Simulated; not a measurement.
**Short convergence ladders for NaMoO₂ (R3m, 4 atoms in the cell)**

```
CELL_PARAMETERS angstrom
      1.60869     0.92878     5.19322
     -1.60869     0.92878     5.19322
      0.00000    -1.85756     5.19322
ATOMIC_POSITIONS crystal
  Na 0.50321 0.50321 0.50321
  Mo 0.00000 0.00000 0.00000
  O  0.26510 0.26510 0.26510
  O  0.73490 0.73490 0.73490
```
Moments meant for the start (each program seeds them in its own way; μB, in the order of the atoms Na Mo O O): 0.0 2.0 0.0 0.0.

Base method: LDA (PW92), default PAW files made with PBE (plane waves).

Base settings: basis.ecutwfc = 420 eV; kpoints.mp_grid.grid = 7 7 7; hamiltonian.xc = lda; hamiltonian.pseudopotentials = {kind: paw} (the program's default PAW files); magnetization.spin_polarized = true; scf.occupations.method = fermi_dirac; scf.occupations.width = 0.05 eV.

The count of work is k-points × plane waves × bands × iterations; it is no time. 

**The cutoff for other potential files**

Level: DFT, LDA (PW92), plane waves, harder PAW files (source: dft) made with PBE.

In this ladder: hamiltonian.pseudopotentials = {kind: paw, source: dft}.

The second cell is the first with its lattice scaled by 0.98.

The mesh stays at the base's, so the ladder's end is converged at best in this setting alone.

The first pressure column holds the program's estimate of the finite-basis (Pulay) stress, which hides part of the cutoff error; the other is without it.

Only quantities that move along the ladder and can be compared are tabulated.

| basis.ecutwfc | free energy less the last step's (meV/atom) | energy of the compressed cell less the first (meV/atom) | pressure (GPa) | pressure without the Pulay estimate (GPa) | largest difference of a force vector from the last step's (eV/Å) | count of work / last |
|---|---|---|---|---|---|---|
| 420 eV | 1174.77 | -41.31 | -14.78 | -78.66 | 0.046 | 0.11 |
| 510 eV | 320.31 | -47.48 | -15.22 | -37.43 | 0.029 | 0.15 |
| 650 eV | 35.43 | -46.72 | -15.33 | -18.82 | 0.006 | 0.21 |
| 790 eV | 3.03 | -46.55 | -15.28 | -15.66 | 0.000 | 0.28 |
| 930 eV | 0.76 | -46.55 | -15.28 | -15.30 | 0.000 | 0.35 |
| 1115 eV | 0.50 | -46.55 | -15.28 | -15.30 | 0.000 | 0.46 |
| 1395 eV | 0.23 | -46.55 | -15.28 | -15.29 | 0.000 | 0.64 |
| 1860 eV | 0.00 | -46.55 | -15.28 | -15.28 | 0.000 | 1.0 |

Coarsest basis.ecutwfc that holds the pressure within 0.1 GPa of the last step, with all finer ones: 510 eV, at 0.15 of the last step's count of work; the step before is off by 0.50 GPa.

Coarsest basis.ecutwfc that holds the free energy within 2 meV/atom of the last step, with all finer ones: 930 eV, at 0.35 of the last step's count of work; the step before is off by 3.0 meV/atom.

Coarsest basis.ecutwfc that holds the pressure without the Pulay estimate within 1 GPa of the last step, with all finer ones: 790 eV, at 0.28 of the last step's count of work; the step before is off by 3.5 GPa.

The energy difference between the two cells stays within 1 meV/atom of the last step's from 510 eV on, the total only from 930 eV on: much of the error is common to both cells and cancels.

At the lowest cutoff the pressure without the Pulay estimate lies 63.4 GPa under the last step's, the usual sign of Pulay stress in an incomplete plane-wave basis.

**The density cutoff**

The second cell is the first with its lattice scaled by 0.98.

The mesh stays at the base's, so the ladder's end is converged at best in this setting alone.

Only quantities that move along the ladder and can be compared are tabulated.

```tsv
basis.ecutrho_ratio	free energy less the last step's (meV/atom)	energy of the compressed cell less the first (meV/atom)	pressure (GPa)	largest difference of a force vector from the last step's (eV/Å)
2	-2.40	-45.89	-14.84	0.009
3	0.07	-46.54	-15.29	0.000
4	0.00	-46.55	-15.28	0.000
5	0.00	-46.55	-15.28	0.000
6	0.00	-46.55	-15.28	0.000
8	0.00	-46.55	-15.28	0.000
10	0.00	-46.55	-15.28	0.000
12	0.00	-46.55	-15.28	0.000
16	0.00	-46.55	-15.28	0.000
```

Coarsest basis.ecutrho_ratio that holds the pressure within 0.2 GPa of the last step, with all finer ones: 3; the step before is off by 0.45 GPa.

Coarsest basis.ecutrho_ratio that holds the free energy within 1 meV/atom of the last step, with all finer ones: 3; the step before is off by 2.4 meV/atom.

Coarsest basis.ecutrho_ratio that holds the energy of the compressed cell less the first within 0.5 meV/atom of the last step, with all finer ones: 3; the step before is off by 0.66 meV/atom.

The energy difference between the two cells stays within 1 meV/atom of the last step's from 2 on, the total only from 3 on: much of the error is common to both cells and cancels.

**The relaxed cell against the cutoff**

On NaMoO2 (R-3m, 4 atoms in the cell): atoms on their sites.

In this ladder: relax = cell and atoms.

The mesh stays at the base's, so the ladder's end is converged at best in this setting alone.

Only quantities that move along the ladder and can be compared are tabulated.

```tsv
basis.ecutwfc	relaxed volume (Å³/atom)	relaxation steps
250 eV	9.661	53
295 eV	9.854	30
355 eV	9.896	17
420 eV	9.890	13
505 eV	9.891	10
630 eV	9.892	8
840 eV	9.893	8
```

Coarsest basis.ecutwfc that holds the relaxed volume within 0.049 Å³/atom of the last step, with all finer ones: 295 eV; the step before is off by 0.23 Å³/atom.

At the lowest cutoff the cell relaxes to a volume 2.3 % smaller than at the highest. The program relaxes on a stress corrected for the finite basis.

On the base run: the starting cell comes from a database of computed structures (which also holds hypothetical and non-ambient phases and stackings), without a prior relaxation at this level. Its lattice was rescaled by up to half a per cent. One atom was moved a little off its site on purpose. The moments shrank to a small part of their start, a low-spin state that need not be the lowest.

Left out of this page: 1 run of the series failed or unconverged.

Keys are those of the program.
